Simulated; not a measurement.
Base system: SnTe in the rock salt structure (space group Fm-3m, No. 225; a = 6.409 Å). Axes: x, y, z lie along the cube axes.

Computed with PBE/PAW, no spin-orbit coupling.

Perturbation: uniaxial strain ε_zz = +3.00 %, all other strain components held at zero, atoms relaxed at fixed cell.

Question: Predict the stress tensor and what it implies for the stiffness.

Answer: Stress of the strained cell less that of the base (GPa, compression positive):
```
  -0.11    0.00    0.00
   0.00   -0.11    0.00
   0.00    0.00   -2.84
```

Then −Δσ_ii/ε with ε = 0.0300 gives secant stiffness values (nonlinear terms included at this strain): C33 ≈ 95 GPa.

As a check, the harmonic strain energy −½ V₀ Δσ:ε is 8.7 meV/atom; the computed energy rise is 9.3 meV/atom.

Stability against distortions was not tested.
